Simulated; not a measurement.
Consider BeTe in the zinc blende structure (space group F-43m, No. 216; a = 5.6637 Å). Axes: x, y, z lie along the cube axes.

Now apply this change: uniaxial strain ε_zz = +2.83 %, all other strain components held at zero, atoms relaxed at fixed cell.

Levels (PAW): PBE (420 eV, no spin-orbit coupling); HSE06 (420 eV, no SOC).

The geometry is relaxed with PBE.

```
Quantity       Result
------------  -------
PBE band gap  1.98 eV
```

**Question.** Predict the band gap from HSE06.

**Answer.** The band gap increases by 0.673 eV (1.98 eV → 2.66 eV).

Single points use the geometry relaxed with PBE. HSE06 gaps are upper bounds (no full band path). Spin-orbit coupling, missing from the scalar runs, can matter with Te. Stability against distortions was not tested.
